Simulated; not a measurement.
A structure of rock-salt TaN (0 0 1) on rock-salt MgO (0 0 1) (film strained to the substrate, started from cuts of the bulks and a machine-learned relaxation; slabs Mg8O8 and N6Ta6, which can lie off the formulas) off equilibrium:

```xyz
28
Lattice="3.0078 0.0000 0.0073 0.0000 3.0078 0.0047 0.0738 0.8004 33.2952" Properties=species:S:1:pos:R:3 pbc="T T T"
Mg     0.0742     3.0912     3.9051
Mg     1.5824     1.5966     1.7789
Mg     0.0717     3.0786     8.1681
Mg     1.5753     1.5802     6.0380
Mg     0.0761     3.0754    12.4257
Mg     1.5771     1.5721    10.2978
Mg     0.0836     3.0796    16.6889
Mg     1.5830     1.5720    14.5590
O      1.5787     1.5880     3.9363
O      0.0800     3.1036     1.7950
O      1.5763     1.5752     8.1702
O      0.0721     3.0842     6.0477
O      1.5796     1.5719    12.4155
O      0.0734     3.0765    10.2949
O      1.5855     1.5752    16.6871
O      0.0785     3.0761    14.5338
N      2.7039     2.7415    22.6777
N      1.1908     1.1947    20.0120
N      2.8438     2.7117    27.4339
N      1.1602     1.2291    24.6098
N      2.7599     2.6890    32.0283
N      1.2723     1.1975    29.3522
Ta     1.2124     1.2435    22.3269
Ta     2.6926     2.6914    20.3296
Ta     1.3572     1.2092    27.0332
Ta     2.6479     2.7327    25.0095
Ta     1.2576     1.1878    31.6884
Ta     2.7659     2.6996    29.7170
```

All values below come from PBE (plane waves to 420 eV, PAW). No spin–orbit coupling; the runs are not spin-polarised. Its k-point mesh 10×10×1, Fermi–Dirac width 0.05 eV.

Q: What forces act on the atoms (eV/Å, in the order given), and what is the pressure?

A: 
| atom | Fx | Fy | Fz |
|---|---|---|---|
| Mg1 | 0.013 | 0.012 | 0.422 |
| Mg2 | 0.067 | 0.056 | 0.506 |
| Mg3 | 0.005 | 0.007 | 0.060 |
| Mg4 | 0.008 | 0.004 | 0.246 |
| Mg5 | -0.001 | 0.004 | -0.164 |
| Mg6 | 0.003 | 0.006 | -0.025 |
| Mg7 | 0.014 | 0.025 | -0.539 |
| Mg8 | 0.003 | 0.009 | -0.242 |
| O9 | 0.012 | 0.009 | -0.484 |
| O10 | 0.103 | 0.044 | -0.484 |
| O11 | -0.001 | 0.003 | -0.051 |
| O12 | 0.004 | 0.005 | -0.202 |
| O13 | 0.003 | 0.000 | 0.164 |
| O14 | 0.002 | 0.002 | 0.001 |
| O15 | 0.042 | 0.041 | 0.258 |
| O16 | 0.008 | 0.009 | 0.344 |
| N17 | 0.097 | 0.088 | -0.042 |
| N18 | -0.029 | -0.027 | -0.521 |
| N19 | -0.050 | 0.004 | 0.546 |
| N20 | 0.032 | 0.025 | -0.525 |
| N21 | -0.048 | -0.023 | 0.523 |
| N22 | 0.013 | 0.012 | 0.214 |
| Ta23 | -0.216 | -0.204 | 0.546 |
| Ta24 | -0.009 | 0.014 | 0.170 |
| Ta25 | -0.239 | -0.010 | 0.184 |
| Ta26 | 0.179 | -0.016 | -0.234 |
| Ta27 | -0.149 | -0.108 | 0.134 |
| Ta28 | 0.137 | 0.008 | -0.805 |

Pressure: 2.19 GPa.
